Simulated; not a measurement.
Consider Mg$_{2}$Si (space group Fm-3m, No. 225; a = 6.325 Å).

Structures relaxed with plane-wave PAW DFT at the PBEsol level (unnamed code 420 eV), no spin-orbit coupling, earlier PAW set.

Base:

Simulated powder pattern, Co Kα, λ = 1.79026 Å (kinematic, ideal powder, no thermal factors, no anomalous dispersion; the 10 strongest lines at most, above 2 %, up to 2θ = 90°):

```tsv
2θ (°)	I/Imax (%)	hkl
28.38	37	(111)
32.88	11	(200)
47.19	100	(220)
55.98	15	(311)
58.71	2.9	(222)
68.95	16	(400)
76.17	6.3	(331)
78.52	3.4	(420)
87.78	34	(422)
```

Modification: every lattice vector is stretched by 5.53 %, atoms relaxed at fixed cell.

After the change:

Simulated powder pattern, Co Kα, λ = 1.79026 Å (kinematic, ideal powder, no thermal factors, no anomalous dispersion; the 10 strongest lines at most, above 2 %, up to 2θ = 90°):

```
2θ (°)  I/Imax (%)    hkl
------  ----------  -----
26.86           36  (111)
31.11           11  (200)
44.58          100  (220)
52.81           15  (311)
55.36          3.0  (222)
64.88           16  (400)
71.54          6.2  (331)
73.70          3.6  (420)
82.13           34  (422)
88.34          5.1  (333)
```

The indices refer to the base's conventional cell; one index is shown for lines that coincide.

The base cell is fully relaxed; only the changed cell carries an imposed strain. Stability against distortions was not tested.
